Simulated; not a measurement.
```
CELL_PARAMETERS angstrom
      4.49839    -0.00063     0.13515
     -0.00076     4.49904     0.08137
      1.33078    -0.55461    30.60544
ATOMIC_POSITIONS crystal
  Mg 0.69463 0.00160 0.07238
  Mg 0.19576 0.50222 0.07236
  Mg 0.58935 0.00240 0.28099
  Mg 0.08942 0.50234 0.28098
  Mg 0.14168 0.50239 0.17681
  Mg 0.64170 0.00233 0.17683
  Mg 0.48668 0.00192 0.48960
  Mg 0.98556 0.50128 0.48959
  Mg 0.03731 0.50218 0.38514
  Mg 0.53741 0.00215 0.38515
  Si 0.16823 0.00232 0.12458
  Si 0.72541 0.50065 0.01550
  Si 0.06351 0.00221 0.33309
  Si 0.61565 0.50230 0.22887
  Si 0.96003 0.00063 0.54644
  Si 0.51142 0.50206 0.43737
  Mo 0.87654 0.99972 0.71633
  Mo 0.37683 0.49970 0.71597
  Mo 0.94101 0.50045 0.58808
  Mo 0.43966 0.99969 0.58803
  Si 0.91911 0.00040 0.62958
  Si 0.42180 0.49970 0.62625
  Si 0.89842 0.50013 0.67241
  Si 0.39817 0.99977 0.67242
  Mo 0.74786 0.00041 0.97387
  Mo 0.24669 0.49960 0.97387
  Si 0.85535 0.49982 0.75893
  Si 0.35516 0.99971 0.75905
  Si 0.83333 0.99970 0.80301
  Si 0.33309 0.49977 0.80286
  Mo 0.81177 0.49966 0.84561
  Mo 0.31183 0.99981 0.84596
  Si 0.78974 0.99999 0.88953
  Si 0.28936 0.49978 0.88948
  Si 0.76743 0.50028 0.93233
  Si 0.26683 0.99966 0.93564
```

The first 16 atoms are the substrate (Mg2Si), the rest the film (MoSi2).

Computed with PBE (plane waves to 420 eV, PAW). Scalar-relativistic, without spin–orbit coupling; the runs are not spin-polarised; PBE gaps are too small against experiment. Its k-point mesh 7×7×1, Fermi–Dirac width 0.05 eV.

Problem. Describe the bonding at the interfaces and give the barriers.

Solution. A periodic stack without vacuum, tetragonal MoSi2 (0 0 1) on antifluorite Mg2Si (0 0 1) (film strained to the substrate, started from cuts of the bulks and a machine-learned relaxation; slabs Mg10Si6 and Mo8Si12, which can lie off the formulas): substrate slab Mg10Si6, film Mo8Si12, surface cells [[1, 0], [1, 1]] and [[-1, 1], [-1, -1]], film strained by -1.1 and -1.1 %, outermost planes Si/Si and Mo/Mo as cut, which need not be the usual terminations and can put a slab off its formula.
| Quantity | Value |
|---|---|
| interface area | 20.3 Å² |
| period | 30.56 Å |
| heights between the nearest atoms of the two slabs at the two interfaces | 1.27 and 1.27 Å |
| Mo–Si contacts across the interfaces within 1.22 times the sum of covalent radii | 8, mean 2.58 Å |
| Mg–Mo contacts across the interfaces within 1.22 times the sum of covalent radii | 4, mean 3.01 Å |
| Si–Si contacts across the interfaces within 1.22 times the sum of covalent radii | 2, mean 2.54 Å |
| hole barrier (PBE) | 0.06 eV |
| electron barrier (PBE) | 0.15 eV |
